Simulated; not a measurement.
Take CuI in the zinc blende structure (space group F-43m, No. 216; a = 6.079 Å) as the base.

The values are results of PBE (PAW, no spin-orbit coupling), not measurements.

Base values:

| Quantity | Value |
|---|---|
| Valley order | Γ 1.10 eV; L along ⟨111⟩ 2.13 eV; X along ⟨100⟩ 2.73 eV |
| Hole mass | 0.22, 0.75, 0.75 mₑ (at Γ) |

It is then changed as follows: the cell is scaled by 0.9750 in all directions, atoms relaxed at fixed cell.

Q: What does the calculation give for the energy relative to the base after the change?

A: The energy increases by 21 meV/atom.

Q: What does the calculation give for the valley order after the change?

A: The valley order (the lowest conduction-band minima on the path, energy above the VBM, named in the base's zone) goes from Γ 1.10 eV; L along ⟨111⟩ 2.13 eV; X along ⟨100⟩ 2.73 eV to Γ 1.31 eV; L along ⟨111⟩ 2.20 eV; X along ⟨100⟩ 2.57 eV.

Q: What happens to the hole mass?

A: The hole mass (degenerate bands, along [100]) goes from 0.22, 0.75, 0.75 mₑ (at Γ) to 0.22, 0.64, 0.64 mₑ (at Γ).

With I present, leaving out spin-orbit coupling can change the band edges. The cells carry an imposed strain or load. Effective masses come from finite differences of ±0.01 Å⁻¹. Stability against distortions was not tested. All final runs are without spin polarisation.
